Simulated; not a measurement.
Start of a relaxation of zinc blende GaP, (111) cell, strained to InP (held in plane at the lattice of InP):

```xyz
6
Lattice="4.2144 0.0000 0.0000 -2.1072 3.6497 0.0000 0.0000 0.0000 8.9980" Properties=species:S:1:pos:R:3 pbc="T T T"
Ga     0.0000     0.0000     0.0000
P      0.0000     0.0000     2.2495
Ga     0.0000     2.4332     2.9993
P      0.0000     2.4332     5.2488
Ga     2.1072     1.2166     5.9987
P      2.1072     1.2166     8.2482
```

Calculation: PBE (plane waves to 420 eV, PAW). Scalar-relativistic, without spin–orbit coupling. Its k-point mesh 9×9×4, Fermi–Dirac width 0.01 eV.

Held fixed: cell quantities a, b, angles; free forces relaxed under 0.01 eV/Å.

What does it relax into, and how much energy is released?

The energy falls by 0.215 eV, and the end has space group R3m, which the start had and the run cannot lower.

```xyz
6
Lattice="4.2144 0.0000 0.0000 -2.1072 3.6497 0.0000 0.0000 0.0000 9.2650" Properties=species:S:1:pos:R:3 pbc="T T T"
Ga     0.0000     0.0000    -0.0348
P      0.0000     0.0000     2.3510
Ga     0.0000     2.4332     3.0536
P      0.0000     2.4332     5.4394
Ga     2.1072     1.2166     6.1419
P      2.1072     1.2166     8.5277
```
